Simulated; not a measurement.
A (7,7) silicon nanotube, stretched and compressed along its axis from its relaxed period of 3.857 Å, atoms relaxed at each length.

Method: PBE (plane waves to 420 eV, PAW). Mesh 1×1×18. No spin polarisation. It repeats along c; a and b span vacuum. A hypothetical model, rolled from the flat sheet. Only distortions within the start's symmetry and period were free. Buckling under compression is shut out by symmetry and the short period. Energies are free energies at a Fermi–Dirac width of 0.05 eV, from the unstrained cell. Gaps are read at discrete k-points along the axis, spaced more widely for the strained tubes, so changes of 0.01 eV between rows are within the sampling error.

```tsv
strain (%)	energy (meV a period)	axial force (nN)	PBE gap (eV)
-1.5	___	___	___
0.0	0	-0.01	0.32
+1.5	+75	+4.14	0.31
+3.0	___	___	___
```

### Question
Some entries are withheld; supply them.

### Answer

- +3.0, energy (meV a period): +293
- +3.0, axial force (nN): +7.98
- +3.0, PBE gap (eV): 0.30
- -1.5, energy (meV a period): +76
- -1.5, axial force (nN): -4.29
- -1.5, PBE gap (eV): 0.33
